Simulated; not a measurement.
The parent structure is CsSnI$_{3}$ in the cubic perovskite structure (space group Pm-3m, No. 221; a = 6.271 Å).

(Cell as relaxed with PBE.)

Levels (PAW, earlier PAW set): PBE (420 eV, scalar-relativistic without spin-orbit coupling); r2SCAN (500 eV, no spin-orbit coupling).

Each level relaxes its own structure.

```
base                      PBE    r2SCAN
-------------------  --------  --------
volume per atom      49.33 Å³  48.25 Å³
lattice parameter a   6.271 Å   6.225 Å
band gap              0.45 eV   0.46 eV
```

Now apply this change: cell and atoms relaxed at a pressure of 3 GPa.

```tsv
quantity	PBE	r2SCAN
shortest interatomic distance	2.998 Å	2.982 Å
band gap	zero	zero
```

PBE's shortest interatomic distance lies 0.016 Å above r2SCAN's (0.5 %); the two agree on the band gap. Neither level is exact; r2SCAN is the comparison here, not a measurement.

A case with no gap was solved on a k-mesh chosen for an insulator, which is coarse for it. With I present, leaving out spin-orbit coupling can change the band edges. Load acts through the strain it causes; cell and atoms are relaxed under it. Whether these cells are dynamically stable was not tested. The final runs are not spin-polarised. Many cubic perovskites are stable only at high temperature; tilts and polar distortions were not tested. A zero or small gap of CsSnI3 under pressure 3 GPa can be the functional's error rather than a property of the material.
